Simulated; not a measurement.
Data:

```
CELL_PARAMETERS angstrom
      0.00000     1.80395     1.80395
      1.79508     0.00000     1.80395
      1.79508     1.80395     0.00000
ATOMIC_POSITIONS crystal
  N  0.75000 0.75000 0.75000
  B  0.00000 0.00000 0.00000
```

No spin polarisation.

Calculations: PBEsol, PAW, 420 eV (no SOC), earlier PAW set. k-mesh 16×16×16 (Γ-centred); smearing 0.05 eV (Fermi–Dirac).

### Question
Predict the electron mass, smallest direct gap, band gap and gap character.

### Answer
- Electron mass: 0.88 mₑ along k, 0.29 mₑ across (at M)
- Smallest direct gap: 8.76 eV
- Band gap: 4.21 eV
- Gap character: indirect, Γ → M

Load acts through the strain it causes; cell and atoms are relaxed under it. Effective masses come from finite differences of ±0.01 Å⁻¹. Along k means along the line from Γ to the band edge. M is a label of the strained, tetragonal cell: it is the X point of the cubic crystal that lies along the load axis. Beyond what the load breaks, stability against distortions was not tested. The cell was made from BN in the zinc blende structure (space group F-43m, No. 216) by this change: uniaxial stress, 3 GPa compression along x.
